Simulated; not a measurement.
GaP under load (space group P6_3mc), r2SCAN with spin-orbit coupling, rigid bands. Condition of this run: uniaxial stress along c of -5.6 GPa (compression positive) (the target of the relaxation). Band gap 1.52 eV, N_c = 5.33e19 cm⁻³ and N_v = 1.17e19 cm⁻³ at 300 K, conductivity masses along x (a = (3.81, 0.00, 0.00) Å; b = (-1.91, 3.30, 0.00) Å; c = (0.00, 0.00, 6.53) Å) of 0.452 mₑ (electrons) and 0.541 mₑ (holes). Take k_BT = 0.02585 eV.

Question: A film of it is 3 nm thick, with its normal along the direction named. Estimate the confinement energies in an infinite well.

Answer: ħ²π²/(2m t²) = 0.376 eV·nm²/(m/mₑ × t²) gives 92.4 meV for electrons and 77.2 meV for holes, so the gap would widen to about 1.69 eV. Finite barriers and nonparabolic bands lower this, and with several valleys or bands the heaviest mass along the normal sets the lowest level, not this average.

Question: Find the intrinsic carrier density and the intrinsic Fermi level.

Answer: n_i = √(N_c N_v) exp(−E_g/2k_BT) = 2.50e19 × exp(−29.40) = 4.3e6 cm⁻³. The level lies (k_BT/2) ln(N_v/N_c) = -20 meV from mid-gap (positive towards the conduction band). Each 0.1 eV added to the gap lowers n_i by a factor of 6.9.

Question: What thermal injection velocity √(2k_BT/πm) limits a ballistic channel along the direction named?

Answer: 8.00e6 cm/s for electrons and 7.31e6 cm/s for holes, a ratio of √(m_h/m_e) = 1.09, for dilute carriers.

Rigid bands with the computed gap; masses take one relaxation time for all states. Geometry: cell and atoms relaxed with PBEsol.
